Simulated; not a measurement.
Start of a relaxation of polar orthorhombic HfO2 (1 0 0) on alpha cristobalite (0 0 1), 1 Mg on Hf sites and one O taken out at each interface (film strained to the substrate, started from cuts of the bulks and a machine-learned relaxation; slabs Si8O16 and Hf10Mg2O22, which can lie off the formulas), prepared with a machine-learned potential:

```
CELL_PARAMETERS angstrom
      5.08305     0.00000     0.11455
      0.00000     5.08305    -0.17128
      2.86081     0.15934    32.91594
ATOMIC_POSITIONS crystal
  Si 0.17948 0.08235 0.14132
  Si 0.90630 0.63837 0.03573
  Si 0.71962 0.14362 0.08548
  Si 0.21882 0.59252 0.19684
  O  0.19702 0.29467 0.17914
  O  0.41470 0.12150 0.10543
  O  0.76710 0.43845 0.06924
  O  0.89994 0.10084 0.12266
  O  0.21955 0.64905 0.03130
  O  0.19273 0.79415 0.16099
  O  0.50107 0.63794 0.21511
  O  0.77394 0.93026 0.04772
  Si 0.01485 0.13073 0.35942
  Si 0.68278 0.69331 0.25142
  Si 0.55727 0.20719 0.30545
  Si 0.08782 0.64054 0.41225
  O  0.05740 0.34284 0.39676
  O  0.24745 0.16014 0.32258
  O  0.59282 0.50498 0.28998
  O  0.72683 0.17772 0.34463
  O  0.99047 0.63988 0.23541
  O  0.02055 0.83470 0.37744
  O  0.18648 0.73495 0.45241
  O  0.65008 0.99572 0.26943
  Hf 0.16940 0.47058 0.57679
  Hf 0.62819 0.49697 0.63938
  Hf 0.68452 0.99325 0.55211
  Mg 0.27129 0.95425 0.49849
  O  0.96162 0.26062 0.62907
  O  0.49089 0.25160 0.59131
  O  0.63442 0.07166 0.49688
  O  0.05087 0.18003 0.53995
  O  0.37461 0.71751 0.54153
  O  0.82911 0.69023 0.58758
  O  0.29676 0.70848 0.62946
  Hf 0.04719 0.51553 0.75216
  Hf 0.50348 0.53370 0.81542
  Hf 0.56370 0.01313 0.72763
  Hf 0.11092 0.99757 0.66454
  O  0.84440 0.30656 0.80464
  O  0.37027 0.29660 0.76637
  O  0.43185 0.22640 0.67846
  O  0.90682 0.23092 0.71676
  O  0.23879 0.78669 0.71681
  O  0.76540 0.77805 0.67810
  O  0.70509 0.74162 0.76560
  O  0.17707 0.75424 0.80438
  Hf 0.93270 0.55041 0.92808
  Mg 0.43293 0.55990 0.98440
  Hf 0.44286 0.05260 0.90395
  Hf 0.98830 0.03715 0.84012
  O  0.81379 0.53113 0.99057
  O  0.25803 0.33525 0.94210
  O  0.30629 0.26844 0.85392
  O  0.78616 0.27626 0.89360
  O  0.11533 0.82748 0.89389
  O  0.64393 0.82338 0.85259
  O  0.58944 0.79114 0.93887
```

Calculation: PBE (plane waves to 420 eV, PAW). Scalar-relativistic, without spin–orbit coupling; the runs are not spin-polarised. Its k-point mesh 5×5×1, Fermi–Dirac width 0.05 eV.

Held fixed: cell quantities a, b, gamma; free forces relaxed under 0.04 eV/Å.

Problem. What does it relax into, and how much energy is released?

Solution. The energy falls by 3.704 eV, and the end has space group P1.

```
CELL_PARAMETERS angstrom
      5.07911     0.00673     0.23051
      0.00837     5.06875    -0.41764
      3.63756    -1.47335    31.68139
ATOMIC_POSITIONS crystal
  Si 0.06599 0.13136 0.14634
  Si 0.84307 0.60592 0.03731
  Si 0.62820 0.12303 0.08862
  Si 0.04428 0.68129 0.20513
  O  0.98021 0.39925 0.17921
  O  0.32383 0.18724 0.11173
  O  0.74219 0.38205 0.06779
  O  0.81205 0.04517 0.12268
  O  0.13969 0.69273 0.03645
  O  0.14037 0.89357 0.17210
  O  0.28244 0.63454 0.23197
  O  0.63480 0.86988 0.05063
  Si 0.83472 0.30763 0.38043
  Si 0.48511 0.75146 0.26400
  Si 0.38815 0.30129 0.32272
  Si 0.94750 0.82504 0.43172
  O  0.76611 0.56059 0.41844
  O  0.08645 0.38502 0.34630
  O  0.51352 0.54152 0.29747
  O  0.57616 0.24386 0.35735
  O  0.77737 0.79629 0.23718
  O  0.90657 0.04840 0.40121
  O  0.24270 0.73941 0.43256
  O  0.36990 0.03495 0.28938
  Hf 0.32388 0.30988 0.56082
  Hf 0.76094 0.38504 0.63052
  Hf 0.83646 0.81505 0.53967
  Mg 0.44552 0.72759 0.47578
  O  0.09992 0.14500 0.61658
  O  0.63607 0.10269 0.57853
  O  0.78023 0.92073 0.48076
  O  0.20073 0.98653 0.52546
  O  0.54916 0.53444 0.52242
  O  0.98203 0.54242 0.57292
  O  0.44568 0.59094 0.61496
  Hf 0.14980 0.47371 0.74633
  Hf 0.58265 0.53044 0.81517
  Hf 0.67332 0.95786 0.72282
  Hf 0.24329 0.90082 0.65395
  O  0.92390 0.29066 0.79965
  O  0.46373 0.26383 0.76119
  O  0.55395 0.14050 0.66944
  O  0.01697 0.16771 0.70788
  O  0.35869 0.72072 0.70776
  O  0.89618 0.69123 0.66836
  O  0.80545 0.71098 0.76137
  O  0.26424 0.73998 0.80080
  Hf 0.94761 0.61638 0.92946
  Mg 0.42935 0.70442 0.99335
  Hf 0.47739 0.12174 0.90832
  Hf 0.05344 0.04622 0.83857
  O  0.77319 0.51025 0.98830
  O  0.28350 0.44476 0.94364
  O  0.36486 0.28623 0.85254
  O  0.82503 0.32889 0.89052
  O  0.15952 0.88907 0.89620
  O  0.70710 0.84040 0.85419
  O  0.62629 0.89716 0.94668
```
